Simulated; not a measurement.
TiPt3: response to strain

Start from TiPt3 in the Cu3Au type structure (space group Pm-3m, No. 221; a = 3.948 Å; relaxed with 0.1 eV smearing). Axes: x, y, z lie along the cube axes.

Strains are applied to the cell and any free atomic positions relax.

Computed with PBE, scalar-relativistic without spin-orbit coupling.

Candidates:
(a) tensor shear ε_xy = +0.33 %
(b) tensor shear ε_xy = +1.00 %
(c) tensor shear ε_xy = +0.67 %
(d) tensor shear ε_xy = +1.67 %
(e) tensor shear ε_xy = +2.00 %

Notes on the quantities. energy relative to the base: free energy F.

Task: Order them by energy relative to the base, lowest first.

Result: (a) tensor shear ε_xy = +0.33 % (+0.3 meV/atom), (c) tensor shear ε_xy = +0.67 % (+1.2 meV/atom), (b) tensor shear ε_xy = +1.00 % (+2.6 meV/atom), (d) tensor shear ε_xy = +1.67 % (+7.2 meV/atom), (e) tensor shear ε_xy = +2.00 % (+10 meV/atom)

Whether these cells are dynamically stable was not tested. The final runs are not spin-polarised.
